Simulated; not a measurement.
**Short convergence ladders for Sn (R-3m, 2 atoms in the cell)**

```
Sn
1.0
    0.00000     3.25423     3.25423
    3.25423     0.00000     3.25423
    3.25423     3.25423     0.00000
Sn
2
Cartesian
  0.02887   0.02887   0.02887
  1.62712   1.62712   1.62712
```

Base method: PBE (plane waves, PAW).

Base settings: basis.ecutwfc = 420 eV; kpoints.mp_grid.grid = 7 7 7; hamiltonian.xc = pbe; hamiltonian.pseudopotentials = {kind: paw} (the program's default PAW files); scf.occupations.method = fermi_dirac; scf.occupations.width = 0.02 eV.

The count of work is k-points × plane waves × bands × iterations; it is no time. 

**The k-point mesh at a smearing width of 0.02 eV**

Only quantities that move along the ladder and can be compared are tabulated.

| kpoints.mp_grid.grid | free energy less the last step's (meV/atom) | pressure (GPa) | largest difference of a force vector from the last step's (eV/Å) | count of work / last |
|---|---|---|---|---|
| 3 3 3 | 287.65 | 4.71 | 0.265 | 0.0079 |
| 5 5 5 | 38.75 | 3.02 | 0.043 | 0.021 |
| 8 8 8 | 4.63 | 2.84 | 0.005 | 0.073 |
| 10 10 10 | 1.45 | 2.86 | 0.014 | 0.15 |
| 14 14 14 | 0.06 | 2.86 | 0.010 | 0.32 |
| 21 21 21 | 0.00 | 2.84 | 0.000 | 1.0 |

Coarsest kpoints.mp_grid.grid that holds the free energy within 1 meV/atom of the last step, with all finer ones: 14 14 14, at 0.32 of the last step's count of work; the step before is off by 1.4 meV/atom.

Coarsest kpoints.mp_grid.grid that holds the pressure within 0.05 GPa of the last step, with all finer ones: 8 8 8, at 0.073 of the last step's count of work; the step before is off by 0.18 GPa.

**The width of Gaussian smearing**

In this ladder: kpoints.mp_grid.grid = 12 12 12; scf.occupations.method = gaussian.

Narrow widths need finer meshes than wide ones, so the last steps can hold mesh noise.

Only quantities that move along the ladder and can be compared are tabulated; pressure and forces are left out, as mesh noise rules them at narrow widths.

| scf.occupations.width | free energy less the last step's (meV/atom) | energy extrapolated to zero width less the last step's (meV/atom) |
|---|---|---|
| 1 eV | -39.27 | 23.38 |
| 0.5 eV | -5.05 | 1.32 |
| 0.3 eV | -1.64 | -0.14 |
| 0.2 eV | -0.77 | -0.14 |
| 0.1 eV | -0.19 | -0.04 |
| 0.05 eV | 0.00 | 0.00 |

Widest scf.occupations.width that holds the free energy within 1 meV/atom of the last step, with all finer ones: 0.2 eV; the step before is off by 1.6 meV/atom.

Widest scf.occupations.width that holds the energy extrapolated to zero width within 1 meV/atom of the last step, with all finer ones: 0.3 eV; the step before is off by 1.3 meV/atom.

The extrapolation to zero width removes most of the smearing's effect on the energy.

**The width of cold smearing**

In this ladder: kpoints.mp_grid.grid = 12 12 12; scf.occupations.method = cold.

Narrow widths need finer meshes than wide ones, so the last steps can hold mesh noise.

Only quantities that move along the ladder and can be compared are tabulated; pressure and forces are left out, as mesh noise rules them at narrow widths.

```tsv
scf.occupations.width	free energy less the last step's (meV/atom)
0.5 eV	3.82
0.3 eV	0.33
0.2 eV	-0.02
0.1 eV	-0.05
0.05 eV	0.00
```

Widest scf.occupations.width that holds the free energy within 1 meV/atom of the last step, with all finer ones: 0.3 eV; the step before is off by 3.8 meV/atom.

On the base run: the starting cell has typed, rounded lattice constants, without a prior relaxation at this level. Its lattice was rescaled by up to half a per cent. One atom was moved a little off its site on purpose. The program's pressure includes its estimate of the finite-basis (Pulay) stress.

Left out of this page: 4 runs of the series outside the window shown, repeating another row's setting, or not comparable; 1 run of the series unsound by tests on forces, stress, charge or solver warnings.

Keys are those of the program.
